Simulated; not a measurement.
## KBr, response to strain

Start from KBr in the rock salt structure (space group Fm-3m, No. 225; a = 6.705 Å).

Strains are applied to the cell and any free atomic positions relax.

All numbers come from PBE, no SOC.

Notes on the quantities. energy relative to the base: free energy F.

```tsv
change	band gap	electron mass	energy relative to the base	pressure	volume per atom
base	4.31 eV	0.39 mₑ (at Γ)	0 meV/atom	0.00 GPa	37.69 Å³
isotropic strain −3.00 %	4.56 eV	0.37 mₑ (at Γ)	+14 meV/atom	1.53 GPa	34.40 Å³
isotropic strain −2.50 %	4.51 eV	0.37 mₑ (at Γ)	+9.8 meV/atom	1.23 GPa	34.93 Å³
isotropic strain −1.50 %	4.43 eV	0.38 mₑ (at Γ)	+3.4 meV/atom	0.68 GPa	36.02 Å³
isotropic strain −1.00 %	4.39 eV	0.38 mₑ (at Γ)	+1.5 meV/atom	0.44 GPa	36.57 Å³
isotropic strain −0.50 %	4.35 eV	0.39 mₑ (at Γ)	+0.4 meV/atom	0.21 GPa	37.13 Å³
isotropic strain +0.50 %	4.27 eV	0.39 mₑ (at Γ)	+0.3 meV/atom	-0.19 GPa	38.26 Å³
isotropic strain +1.00 %	4.24 eV	0.39 mₑ (at Γ)	+1.4 meV/atom	-0.37 GPa	38.83 Å³
isotropic strain +1.50 %	4.20 eV	0.40 mₑ (at Γ)	+3.0 meV/atom	-0.54 GPa	39.41 Å³
isotropic strain +2.50 %	4.13 eV	0.40 mₑ (at Γ)	+8.1 meV/atom	-0.83 GPa	40.59 Å³
```

Masses are band curvatures over ±0.01 Å⁻¹ around the edge. Stability against distortions was not tested.
